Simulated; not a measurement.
Start from an 8-atom supercell of InP in the zinc blende structure (space group F-43m, No. 216; a = 5.9073 Å) at its relaxed geometry.

Computed with r2SCAN, no SOC, earlier PAW set.

Before the change:

| Item | Result |
|---|---|
| Mean distance from the defect site to its nearest host atoms | 2.56 Å |
| Pressure | 0.0 GPa |

Now apply this change: one P atom is replaced by Rh, atoms relaxed at fixed cell, starting from a slightly rattled geometry.

Tabulated Pauling electronegativity and covalent radius: P 2.19, 1.07 Å; Rh 2.28, 1.42 Å.

### Question
How does this affect the mean distance from the defect site to its nearest host atoms?

### Answer
The mean distance from the defect site to its nearest host atoms increases by 0.02 Å to 2.58 Å.

### Question
What does the calculation give for the pressure after the change?

### Answer
The pressure goes from zero to 0.9 GPa.

Other magnetic orders, which the real material may have, were not ruled out. In so small a cell the defect repeats every few ångströms: this is an ordered compound, not a dilute defect. Seeded moments were not kept for Rh on a P site. The defect cell is spin-polarised and ends with 0.0 μB.
